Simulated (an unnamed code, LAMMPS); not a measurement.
## Crystalline Si, 1000 atoms, one frame of classical dynamics at 800 K, cell scaled from the potential's lattice parameter to the PBE one and held

Cell 27.35 × 27.35 × 27.35 Å, Si1000, 1000 atoms. Prepared with modified Tersoff potential of Kumagai et al. (Si.tersoff.mod) run with LAMMPS: 30 ps at 800 K at fixed volume, last frame. 

Level of theory: PBE, support functions at accuracy medium on the grid of 420 eV (PAW; the unnamed code).

Basis: localised support functions (accuracy medium) on a full density matrix. k-points: zone centre alone; occupations: Fermi-Dirac, 0.069 eV; spin polarisation not allowed. Spin-orbit coupling is left out.

```
Item                                                                                                                                                      Value
------------------------------------------------------------------------------------------------------  -------------------------------------------------------
energy of this one frame (with the electrons' smearing term) over the static perfect crystal, per atom                                              82 meV/atom
Kohn-Sham gap of the cell on its k-mesh                                                                                                                 0.40 eV
coordination (neighbours within 2.753 Å)                                                                                                         100.0 % 4-fold
Si-Si bonds, mean ± spread                                                                                                                      2.376 ± 0.081 Å
bond angles, mean ± spread                                                                                                                        109.3° ± 4.6°
pressure (static part)                                                                                                                                 0.48 GPa
cost of the final run                                                                                   very roughly 80 core-minutes, 12 SCF iterations, 19 GiB
```
